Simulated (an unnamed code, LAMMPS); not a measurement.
# Ge well of 13 atomic layers along [001] in random Si0.3Ge0.7, interfaces sharp

Cell 17.02 × 17.02 × 57.12 Å, Si161Ge559, 720 atoms. Prepared with Tersoff's 1989 multicomponent potential (SiCGe.tersoff) (LAMMPS): minimisation of the positions in this fixed cell, which this potential finds stretched (pressure −3.2 GPa). 

That structure was relaxed on in the same fixed cell with PBE, support functions at accuracy medium on the grid of 370 eV (unnamed code). Basis: localised support functions (accuracy medium) on a full density matrix. k-points: zone centre alone; occupations: Fermi-Dirac, 0.010 eV; spin polarisation not allowed. No spin-orbit coupling.

Question: What does DFT change in the classical structure?

Answer: The energy falls by 0.5 meV an atom over 3 steps; atoms move by 0.030 Å root mean square, 0.06 Å at most.
```tsv
quantity	classical minimum	after DFT steps
4-fold atoms (%)	100.0	100.0
spread of bond angles (°)	0.9	1.2
```
